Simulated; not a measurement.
Starting structure for a constructed model of the (110) surface of bcc Ta, a layer of Mo in place of the second plane (bottom of the slab: a bare face, its two planes held).

```xyz
6
Lattice="2.8744 0.0000 0.0000 -0.9581 2.7100 0.0000 0.0000 0.0000 28.0000" Properties=species:S:1:pos:R:3 pbc="T T T"
Ta     0.9581     1.3550     8.2287
Ta     0.0000     0.0000    10.5756
Ta     0.9581     1.3550    12.9225
Ta     0.0000     0.0000    15.2695
Mo     0.9581     1.3550    17.5204
Ta     0.0000     0.0000    19.7713
```

Calculation: PBE (plane waves to 420 eV, PAW).

Model: 6-atom slab, 11.5 Å thick at the start, 14x14x1 mesh, Fermi-Dirac 0.1 eV, dipole correction, 2 atoms held, the rest relaxed; held to the start's symmetry, so lower structures may exist; no spin, no spin-orbit, no U. Held atoms (counted from 1): 1, 2.

Question: Which atoms move most when this structure relaxes, how far, and what energy is gained?

Answer: the energy falls by 0.063 eV. In PBE it lies 0.08 eV a 1x1 cell over the lowest computed structure of the same composition (a layer of Mo in place of the third plane). Moves over a fifth of the largest (Å, atoms counted from 1):

```json
[
 {"atom": "Ta6", "Δx": "0.00", "Δy": "0.00", "Δz": "-0.21"},
 {"atom": "Mo5", "Δx": "0.00", "Δy": "0.00", "Δz": "-0.07"}
]
```

Path of the relaxation:

```json
[
 {"step": "1", "E − E_final (eV)": "0.063", "largest force component (eV/Å)": "0.759"},
 {"step": "2", "E − E_final (eV)": "0.043", "largest force component (eV/Å)": "0.662"},
 {"step": "3", "E − E_final (eV)": "0.004", "largest force component (eV/Å)": "0.138"},
 {"step": "4", "E − E_final (eV)": "0.000", "largest force component (eV/Å)": "0.013"},
 {"step": "5", "E − E_final (eV)": "0.000", "largest force component (eV/Å)": "0.013"}
]
```
